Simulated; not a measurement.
# By hand: energy of configuration A over configuration B

Subject: the energy of configuration A over configuration B. The value is E(A) − E(B).

A: a layer of C (graphite, P6₃/mmc), 33 atoms, hexagonal cell of 9.86 Å (84.2 Å²), symmetry P3m1 within 0.02 Å, 2.4 Å thick under 16 Å of vacuum, in-plane vectors held at the crystal's; planes from bottom to top: C32 | W; added, foreign or displaced atoms, above the top plane: W bound to 4 C at 2.33–2.79 Å; spin state with PBE: net moment 5.6 μB a cell.

B: a layer of C (graphite, P6₃/mmc), 33 atoms, hexagonal cell of 9.86 Å (84.2 Å²), symmetry P6mm within 0.02 Å, 1.8 Å thick under 16 Å of vacuum, in-plane vectors held at the crystal's; planes from bottom to top: C32 | W, its two faces unlike (dipole correction applied); added, foreign or displaced atoms, above the top plane: W bound to 6 C at 2.27 Å; spin state with PBE: net moment 2.5 μB a cell.

Method: PAW, neutral cells at 0 K with nuclei at rest, on structures from PBE+D3(BJ). The program runs with its default PAW set. Other levels take these structures. The lattices are those relaxed with PBE+D3(BJ), so at other levels the solids can be strained, which adds to the spread. Larger cells are relaxed from a start prepared with the learned potential CHGNet, on a coarser mesh till forces fall under 0.03 eV/Å, which some starts already meet. A dispersion term (D3(BJ), or D4 for r2SCAN) was computed beside these levels and is taken off wherever the name lacks it. Spin-orbit coupling is left out. No search over spin orders was made beyond those shown.

Total energies of the cells in eV, at zero smearing width. They compare only within one column; the weights balance every element.

```tsv
cell	atoms	weight	PBE	PBEsol
A: C(0001) layer with W	33	+1	-18406.96886	-18142.06491
B: C(0001) layer with W	33	−1	-18407.02716	-18142.46243
```

PBE: (-18406.96886) − (-18407.02716) = 0.058 eV.

PBEsol: (-18142.06491) − (-18142.46243) = 0.398 eV.

In both cells W sits on a symmetric site (A: on top of a C atom, B: over the centre of a ring), where symmetry cancels the sideways forces on it. Neither site was tested for being a minimum, and the ratio below has a meaning only if both are. The energies are from a 3×3×1 k-mesh.

What follows from the PBE value: A and B differ in spin moment and in their number of equivalent sites, so their degeneracies are unlike. The energy factor alone in the equilibrium ratio of A to B, without these degeneracies or vibrations, is exp(−ΔE/k_BT) with ΔE = 0.058 eV: 0.11 at 300 K and 0.51 at 1000 K.
